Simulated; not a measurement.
Consider Ti-vacancy pair (Ti on one host Cu site, one Cu site vacant) in fcc Cu, neutral cell. Calculation: PBE, PAW (plane waves to 420 eV).

Cell of 32 host sites held at the relaxed PBE lattice; a 3×3×3 k-point mesh shifted by half a step; Fermi-Dirac width 0.10 eV, spin-restricted; finite-size errors left in. Energies are static. Forms of the defect that were not tried may lie lower. The start lies 0.080 eV above the lowest site run (PBE).

Barriers: single points on a 5×5×5 k-point mesh shifted by half a step at the bands' geometries.

The step: one Cu atom jumps into the vacancy from a nearby Cu site (Ti-vacancy distance between ideal sites 2.57 → 4.45 Å). Atoms about the jump, Cartesian Å from the middle of the jump, before and after:

```csv
atom,x0,y0,z0,x1,y1,z1
Cu1,-0.88,0.87,-0.01,0.88,-0.87,0.01
Cu2,-0.88,-0.91,1.78,-0.92,-0.88,1.78
Cu3,0.91,0.84,-1.79,0.89,0.90,-1.81
Cu4,-0.96,-0.89,-1.83,-0.93,-0.87,-1.80
Cu5,0.91,0.87,1.78,0.89,0.90,1.79
Cu6,-2.72,-0.90,0.01,-2.70,-0.88,0.00
Cu7,0.91,2.70,0.01,0.88,2.67,0.01
Cu8,-0.96,-2.73,0.02,-0.94,-2.73,0.02
Cu9,2.70,0.87,-0.01,2.73,0.90,0.00
Ti10,0.91,-2.61,-1.70,0.88,-2.73,-1.80
Cu11,-2.72,0.89,1.80,-2.70,0.90,1.79
Cu12,-2.72,0.92,-1.83,-2.71,0.90,-1.81
Cu13,-0.89,2.70,-1.82,-0.93,2.67,-1.80
Cu14,-0.90,2.70,1.80,-0.92,2.68,1.78
Cu15,0.91,-2.70,1.75,0.90,-2.73,1.79
Cu16,2.71,-0.91,1.78,2.73,-0.90,1.80
Cu17,2.78,-0.89,-1.82,2.74,-0.89,-1.82
Cu18,-2.72,2.68,0.00,-2.70,2.68,0.00
Cu19,-0.90,0.90,3.61,-0.92,0.90,3.61
Cu20,0.91,-0.90,3.61,0.90,-0.90,3.60
Cu21,2.78,-2.73,0.02,2.75,-2.73,0.01
```

Q: Give the saddle-point geometry and the barrier.

A: 
| atom | x | y | z |
|---|---|---|---|
| Cu1 | -0.08 | 0.02 | -0.02 |
| Cu2 | -0.94 | -0.96 | 1.95 |
| Cu3 | 0.96 | 0.90 | -1.96 |
| Cu4 | -1.01 | -0.92 | -1.99 |
| Cu5 | 0.94 | 0.92 | 1.93 |
| Cu6 | -2.65 | -0.86 | 0.00 |
| Cu7 | 0.87 | 2.64 | 0.01 |
| Cu8 | -0.97 | -2.69 | 0.04 |
| Cu9 | 2.66 | 0.86 | -0.01 |
| Ti10 | 0.89 | -2.59 | -1.65 |
| Cu11 | -2.70 | 0.89 | 1.77 |
| Cu12 | -2.70 | 0.92 | -1.79 |
| Cu13 | -0.89 | 2.68 | -1.77 |
| Cu14 | -0.90 | 2.68 | 1.77 |
| Cu15 | 0.91 | -2.71 | 1.72 |
| Cu16 | 2.70 | -0.91 | 1.75 |
| Cu17 | 2.79 | -0.89 | -1.80 |
| Cu18 | -2.70 | 2.66 | 0.00 |
| Cu19 | -0.93 | 0.94 | 3.61 |
| Cu20 | 0.94 | -0.94 | 3.61 |
| Cu21 | 2.80 | -2.73 | 0.02 |
It lies 0.64 eV above the start and 0.72 eV above the end. The saddle point's order was not checked.
